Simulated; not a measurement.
## Report: zincblende CdS (F-43m), hydrostatic pressure

Cell and atoms are relaxed with PBEsol to each stress (compression positive); bands and masses by PBEsol with spin-orbit coupling, rigid bands (plane waves, PAW).

```
CdS
1.0
    0.00000     2.91216     2.91216
    2.91216     0.00000     2.91216
    2.91216     2.91216     0.00000
Cd S
1 1
Direct
  0.00000   0.00000   0.00000
  0.25000   0.25000   0.25000
```

| stress (GPa) | ln(V/V₀) (%) | gap (eV) | mean mₑ* |
|---|---|---|---|
| -2.00 | 3.54 | 0.925 | 0.122 |
| 0 | 0 | 0.997 | 0.127 |
| 2.00 | -3.03 | 1.059 | 0.131 |
| 5.00 | -6.94 | 1.136 | 0.137 |
| 10.00 | -12.27 | 1.234 | 0.144 |

 Masses are conductivity masses at 300 K in electron masses, harmonic means over x, y and z.

Estimate the bulk modulus from the two loads next to zero.

B ≈ −Δp/Δln V = 4.00 GPa/6.57 % = 61 GPa (PBEsol), a mean over this interval.

How fast does the gap move on either side of zero load?

Under tension, (0.925 − 0.997) eV over -2.00 GPa = 36 meV/GPa, or about -2.0 eV per unit ln V; under compression, (1.059 − 0.997) eV over 2.00 GPa = 31 meV/GPa, or about -2.0 eV per unit ln V. The two slopes part by 5 meV/GPa; gaps are resolved to about 0.01 eV, which allows 10 meV/GPa, so these rows don't tell them apart.

Masses are those of dilute carriers in rigid bands with one relaxation time, without polarons. Third decimals of gaps are kept for the arithmetic. Every relaxation keeps the zincblende phase (space group F-43m under this load), so a transition, a distortion that breaks the symmetry or fracture can't show.

CdS (F-43m) is not the form stable at room temperature and pressure; it is a metastable, high-pressure, high- or low-temperature or hypothetical form.
